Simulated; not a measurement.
# A computed series for Mg2Ge: response to strain

Base system: Mg₂Ge in the anti-fluorite structure (space group Fm-3m, No. 225; a = 6.421 Å). Axes: x, y, z lie along the cube axes.

Strains are applied to the cell and any free atomic positions relax; under biaxial strain the out-of-plane vector relaxes too; under stress the whole cell relaxes.

All numbers come from Kohn–Sham DFT with the PBE functional, run with PAW and 420 eV plane waves, spin-orbit coupling left out, earlier PAW set.

Notes on the quantities. energy relative to the base: free energy F.

| case | space group | energy relative to the base | shortest interatomic distance | band gap | gap character |
|---|---|---|---|---|---|
| base | Fm-3m (No. 225) | 0 meV/atom | 2.780 Å | 0.17 eV | indirect, Γ → X |
| biaxial strain +0.69 %, plane normal [001], relaxed out of plane | I4/mmm (No. 139) | +0.8 meV/atom | 2.791 Å | 0.12 eV | indirect, Γ → M |
| isotropic strain −5.76 % | Fm-3m (No. 225) | +123 meV/atom | 2.620 Å | zero | – |
| isotropic strain −3.12 % | Fm-3m (No. 225) | +33 meV/atom | 2.694 Å | 0.08 eV | indirect, Γ → X |
| isotropic strain −1.25 % | Fm-3m (No. 225) | +5.0 meV/atom | 2.746 Å | 0.13 eV | indirect, Γ → X |
| isotropic strain −0.76 % | Fm-3m (No. 225) | ? | 2.759 Å | 0.15 eV | indirect, Γ → X |
| uniaxial strain ε_zz = +0.44 % | I4/mmm (No. 139) | +0.1 meV/atom | 2.785 Å | 0.16 eV | indirect, Γ → X |
| uniaxial stress, 1 GPa tension along z | I4/mmm (No. 139) | +0.7 meV/atom | 2.787 Å | 0.14 eV | indirect, Γ → X |
| uniaxial stress, 3 GPa tension along z | I4/mmm (No. 139) | +6.5 meV/atom | 2.801 Å | 0.08 eV | indirect, Γ → X |
| uniaxial stress, 5 GPa tension along z | I4/mmm (No. 139) | ? | 2.818 Å | zero | – |

Complete the table.


- isotropic strain −0.76 %, energy relative to the base: +1.8 meV/atom
- uniaxial stress, 5 GPa tension along z, energy relative to the base: +19 meV/atom

The mesh was chosen for an insulator and is coarse for the gapless case. Beyond what the load breaks, stability against distortions was not tested. All final runs are without spin polarisation. Gaps under 0.05 eV, about the width of the smearing, are given as zero. A zero or small gap of Mg2Ge can be the functional's error rather than a property of the material. Labels are those of the standard path for the cell's own space group.
